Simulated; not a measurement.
## A computed series for CdS: thickness series

Start from CdS in the zinc blende structure (space group F-43m, No. 216).

```xyz
2
Lattice="0.0000 2.9633 2.9633 2.9633 0.0000 2.9633 2.9633 2.9633 0.0000" Properties=species:S:1:pos:R:3 pbc="T T T"
S      4.4450     4.4450     4.4450
Cd     0.0000     0.0000     0.0000
```

Cartesian axes are those of the cell as printed.

Free-standing slabs (2 atom(s) a layer) normal to [110] with 15 Å of vacuum; in-plane cell held at bulk, atoms relaxed. The single layer is a row of separate flat zigzag Cd–S chains, not a connected sheet.

Calculations: PBE (PAW, without spin-orbit coupling).

Computed cases, in order: 1 layer; 2 layers; 3 layers; 4 layers; 5 layers; 6 layers; 7 layers.

Question: Between which two neighbouring cases does the gap turn between direct and indirect?

Answer: Between 1 layer (1.97 eV, indirect, U → Γ) and 2 layers (2.09 eV, direct at Γ). The whole series: 1 layer: 1.97 eV, indirect, U → Γ; 2 layers: 2.09 eV, direct at Γ; 3 layers: 1.75 eV, direct at Γ; 4 layers: 1.67 eV, direct at Γ; 5 layers: 1.55 eV, direct at Γ; 6 layers: 1.48 eV, direct at Γ; 7 layers: 1.42 eV, direct at Γ.

Stability against distortions was not tested. Labels are those of the standard path for the cell's own space group.
